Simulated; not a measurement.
Consider Rh in the fcc (Cu type) structure (space group Fm-3m, No. 225; a = 3.832 Å; relaxed with 0.1 eV smearing). Axes: x, y, z lie along the cube axes.

The values are results of PBE, PAW, 420 eV (no spin-orbit coupling), not measurements.

Modification: uniaxial strain ε_zz = −2.00 %, all other strain components held at zero, atoms relaxed at fixed cell.

Question: Predict the stress tensor and what it implies for the stiffness.

Answer: Stress of the strained cell less that of the base (GPa, compression positive):
```
    3.9     0.0     0.0
    0.0     3.9     0.0
    0.0     0.0     8.7
```

Then −Δσ_ii/ε with ε = -0.0200 gives secant stiffness values (nonlinear terms included at this strain): C33 ≈ 433 GPa, C13 ≈ 195 GPa and C23 ≈ 195 GPa.

As a check, the harmonic strain energy −½ V₀ Δσ:ε is 7.6 meV/atom; the computed energy rise is 7.4 meV/atom.

Stability against distortions was not tested. All final runs are without spin polarisation.
